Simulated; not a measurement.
Consider a 32-atom cell of (Al,Si)(P,Si) started in the zinc blende structure, site fractions Al 0.750, Si 0.250, P 0.750, Si 0.250, short-range order -0.06 among the nearest mixed sites of the first mixed sublattice (0 is random, a negative value favours unlike neighbours), space group P1 at the end. Its start:

```
CELL_PARAMETERS angstrom
     -5.51749     5.51831     5.51615
      5.51987    -5.51719     5.51740
      5.51471     5.51441    -5.51503
ATOMIC_POSITIONS crystal
  Al 0.99900 0.25034 0.75049
  Al 0.99369 0.49452 0.49487
  Al 0.00443 0.74703 0.25874
  Si 0.25795 0.00525 0.75380
  Al 0.00592 0.00854 0.99700
  Al 0.25155 0.24912 0.50087
  Al 0.23934 0.49724 0.24019
  Al 0.50654 0.75637 0.76017
  Si 0.25200 0.74855 0.00322
  Si 0.49488 0.00213 0.50632
  Al 0.49598 0.24897 0.24363
  Al 0.74517 0.49079 0.74439
  Al 0.50142 0.50036 0.99950
  Al 0.75938 0.75474 0.50257
  Al 0.75200 0.00082 0.25049
  Si 0.74108 0.24326 0.99194
  P  0.24946 0.50162 0.99500
  Si 0.24949 0.75802 0.76008
  P  0.25494 0.00214 0.51214
  P  0.50284 0.24758 0.99289
  P  0.25082 0.25553 0.25205
  P  0.50031 0.49927 0.75044
  Si 0.49898 0.75800 0.50015
  P  0.75716 0.01528 0.00375
  Si 0.49158 0.99305 0.25541
  P  0.74111 0.24070 0.75224
  P  0.74504 0.49653 0.49531
  Si 0.00753 0.74958 0.00138
  P  0.75336 0.74976 0.24903
  P  0.01638 0.00714 0.74935
  P  0.00188 0.24853 0.50018
  P  0.97877 0.47925 0.23242
```

The mixing enthalpy is taken against the end members in the zinc blende type, relaxed in the same cell and mesh.

Method: PBE (plane waves to 420 eV, PAW). No spin–orbit coupling; PBE gaps are too small against experiment. Its k-point mesh 3×3×3, Fermi–Dirac width 0.01 eV.

| end member | weight | volume per atom (Å³) | PBE gap (eV) |
|---|---|---|---|
| AlP | 0.750 | 20.91 | 1.63 |
| Si | 0.250 | 20.46 | 0.61 |

Task: Predict the alloy's volume, bond lengths, mixing enthalpy and gap.

Result: volume per atom: 20.94 Å³
Al–P bonds (within 1.22 times the sum of covalent radii): 2.401 Å on average, from 2.351 to 2.467 (38)
Al–Si bonds (within 1.22 times the sum of covalent radii): 2.426 Å on average, from 2.393 to 2.470 (10)
P–Si bonds (within 1.22 times the sum of covalent radii): 2.323 Å on average, from 2.290 to 2.342 (10)
Si–Si bonds (within 1.22 times the sum of covalent radii): 2.348 Å on average, from 2.308 to 2.374 (6)
mixing enthalpy per site of the first mixed sublattice: 239 meV
departure of the mean lattice parameter from Vegard's line: +0.2 %
PBE gap over the mesh and listed points off it: 0.67 eV
